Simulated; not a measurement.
A structure of antimonene on antimonene on antimonene on antimonene (facing atoms over hollows or bridges; antimonene a predicted or substrate-bound sheet, here free) off equilibrium:

```yaml
crystal:
  lattice:
    - [4.06908, 0.00000, 0.00000]
    - [-2.03454, 3.52392, 0.00000]
    - [0.00000, 0.00000, 34.61000]
  atoms:
    - { symbol: Sb, position: [0.33333, 0.66667, 0.26004] }
    - { symbol: Sb, position: [0.66667, 0.33333, 0.30743] }
    - { symbol: Sb, position: [0.00000, 0.00000, 0.40422] }
    - { symbol: Sb, position: [0.66667, 0.33333, 0.45160] }
    - { symbol: Sb, position: [0.33333, 0.66667, 0.54840] }
    - { symbol: Sb, position: [0.66667, 0.33333, 0.59578] }
    - { symbol: Sb, position: [0.00000, 0.00000, 0.69257] }
    - { symbol: Sb, position: [0.66667, 0.33333, 0.73996] }
```

These are PBE+D3(BJ) (plane waves to 420 eV, PAW) values and carry that method's errors. Scalar-relativistic, without spin–orbit coupling. Its k-point mesh 9×9×1, Fermi–Dirac width 0.01 eV. A dipole correction is on.

### Question
What forces act on the atoms (eV/Å, in the order given)?

### Answer
```tsv
atom	Fx	Fy	Fz
Sb1	0.000	0.000	-0.035
Sb2	0.000	0.000	0.215
Sb3	0.000	0.000	-0.182
Sb4	0.000	0.000	0.193
Sb5	0.000	0.000	-0.192
Sb6	0.000	0.000	0.179
Sb7	0.000	0.000	-0.237
Sb8	0.000	0.000	0.058
```
